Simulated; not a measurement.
Take CsPbBr3 in the cubic perovskite structure (space group Pm-3m, No. 221; a = 5.872 Å) as the base. Axes: x, y, z lie along the cube axes.

It is then changed as follows: a pure shear with ε_yz = ε_zy = 0.0086; the atoms relax in the strained cell.

Levels (PAW): PBEsol (420 eV, without spin-orbit coupling); PBEsol+SOC (420 eV, spin-orbit coupling included).

The geometry is relaxed with PBEsol.

| Property | Result |
|---|---|
| PBEsol width of the top valence band | 2.07 eV |
| PBEsol hole mass | 0.13 mₑ (at T) |
| PBEsol gap character | direct at T |
| PBEsol band gap | 1.40 eV |

With PBEsol+SOC at the same geometry, the width of the top valence band decreases by 0.09 eV (2.07 eV → 1.98 eV); the hole mass becomes 0.054 mₑ (at T) (PBEsol: 0.13 mₑ (at T)); the gap character remains direct at T; the band gap falls by 1.18 eV (1.40 eV → 0.22 eV).

Single points use the geometry relaxed with PBEsol. Differences between runs with and without spin-orbit coupling are approximate. With Pb present, leaving out spin-orbit coupling can change the band edges. Masses are band curvatures over ±0.01 Å⁻¹ around the edge. Stability against distortions was not tested. Many cubic perovskites are stable only at high temperature; tilts and polar distortions were not tested. This is not the structure that CsPbBr3 has at room temperature and ambient pressure. A zero or small gap of CsPbBr3 under tensor shear ε_yz = +0.86 % can be the functional's error rather than a property of the material. Labels are those of the standard path for the cell's own space group.
